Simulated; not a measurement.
**MgSe (P6₃mc, No. 186, 4 atoms in the cell; start mp-1018040; a measured phase of this formula has another space group)**

These are PBEsol+SOC (plane waves, PAW) values and carry that method's errors.

Settings: plane-wave cutoff 520 eV, 12×12×6 k mesh (along the axes of the cell as run), Fermi–Dirac smearing 0.01 eV, PAW data made under PBE.

Cell (relaxed with PBEsol):

```
CELL_PARAMETERS angstrom
      4.21934     0.00000     0.00000
     -2.10967     3.65406     0.00000
      0.00000     0.00000     6.78460
ATOMIC_POSITIONS crystal
  Mg 0.66667 0.33333 0.49766
  Mg 0.33333 0.66667 0.99766
  Se 0.66667 0.33333 0.87734
  Se 0.33333 0.66667 0.37734
```

For MgSe (P6₃mc, No. 186, 4 atoms in the cell; start mp-1018040; a measured phase of this formula has another space group), the band gap is 2.42 eV (direct).

A start named mp-… is a Materials Project structure, which need not be a measured phase.
